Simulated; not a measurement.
Mn2B (space group I4/mcm, No. 140; non-magnetic)

```cif
data_B2Mn4
_chemical_formula_sum 'Mn4 B2'
_space_group_name_H-M_alt 'P 1'
_space_group_IT_number 1
_cell_length_a 4.08397
_cell_length_b 4.08397
_cell_length_c 4.08397
_cell_angle_alpha 104.322
_cell_angle_beta 104.322
_cell_angle_gamma 120.348
loop_
_space_group_symop_operation_xyz
  'x, y, z'
loop_
_atom_site_label
_atom_site_type_symbol
_atom_site_fract_x
_atom_site_fract_y
_atom_site_fract_z
_atom_site_occupancy
Mn1 Mn 0.65857 0.15857 0.81714 1
Mn2 Mn 0.34143 0.84143 0.18286 1
Mn3 Mn 0.84143 0.65857 0.50000 1
Mn4 Mn 0.15857 0.34143 0.50000 1
B1 B 0.25000 0.25000 0.00000 1
B2 B 0.75000 0.75000 0.00000 1
```

Level of theory: DFT with PBEsol, PAW potentials and a 420 eV plane-wave cutoff, scalar-relativistic without spin-orbit coupling. Γ-centred 15×15×15 mesh, Fermi–Dirac width 0.05 eV.

The volume per atom comes out as 8.50 Å³ and the density comes out as 7.86 g/cm³. The band gap is zero. The total energy is -2630.548 eV/atom (σ→0; compares only within this code and set-up).

Stability against distortions was not tested. Seeded moments were not kept for the base. The final runs are not spin-polarised.
